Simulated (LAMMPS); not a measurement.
Simulation of a melt made from GaAs (zinc blende), 216 atoms, at 830 K and 0 GPa, brought to that temperature within a few picoseconds.

All values are model results, not measurements: classical MD, pair style bop, file GaAs.bop.table (LAMMPS).

```yaml
state_found: slow or partial motion within 30 ps, no clear phase
density: 5.81 ± 0.02 g/cm³
volume_per_atom: 20.68 ± 0.06 Å³
enthalpy_per_atom: -2.744 ± 0.003 eV
first peak of g(r), As-Ga: 2.53 Å, height 5.1
coordination number of As by Ga: 3.26 (counted to 2.98 Å)
coordination number of Ga by As: 3.26 (counted to 2.98 Å)
first peak of g(r), Ga-Ga: 2.68 Å, height 2.2
coordination number of Ga by Ga: 2.51 (counted to 3.34 Å)
first peak of g(r), As-As: 2.48 Å, height 2.1
coordination number of As by As: 1.36 (counted to 2.94 Å)
most common As-Ga-Ga angle: in the 3° bin centred on 88.5° (mean of all 96°)
most common As-Ga-As angle: in the 3° bin centred on 97.5° (mean of all 111°)
mean_frequency_of_the_velocity_spectrum: 5.3 THz
cost: about 6 core-minutes (a rough figure)
```

Potential: file GaAs.bop.table of the LAMMPS distribution; its header cites Murdick, Zhou, Wadley, Nguyen-Manh, Drautz, and Pettifor, Phys. Rev. B, 73, 045206 (2006).

Caution: enthalpy drifts during the constant-pressure average: a transition or slow ageing; fluctuation values are void.

States go by the mean squared displacement: a species diffuses where it passes 1.5 Å², still rises and gives D over 1e-6 cm²/s; a crystal has left its structure where atoms lie 0.35 Å off their sites on average or a cubic box changes its shape by 3 %.

The ± values are statistical; the model's systematic error is not in them.

```tsv
q (1/Å)	number structure factor
0.8200	0.088
1.020	0.099
1.220	0.114
1.420	0.165
1.620	0.300
1.820	0.536
2.020	0.816
2.220	1.04
2.420	1.14
2.620	1.16
2.820	1.17
3.020	1.21
3.220	1.25
3.420	1.24
3.620	1.13
3.820	0.966
4.020	0.803
4.220	0.708
4.420	0.712
4.620	0.805
4.820	0.947
5.020	1.09
5.220	1.18
5.420	1.21
5.620	1.18
5.820	1.11
6.020	1.02
6.220	0.948
6.420	0.891
6.620	0.866
6.820	0.875
7.020	0.917
7.220	0.974
7.420	1.03
7.620	1.07
7.820	1.09
8.020	1.08
8.220	1.06
8.420	1.03
8.620	0.997
8.820	0.969
9.020	0.948
9.220	0.940
9.420	0.944
9.620	0.964
9.820	0.990
10.02	1.02
10.22	1.04
10.42	1.05
10.62	1.05
10.82	1.03
11.02	1.01
11.22	0.992
11.42	0.976
11.62	0.966
11.82	0.964
```
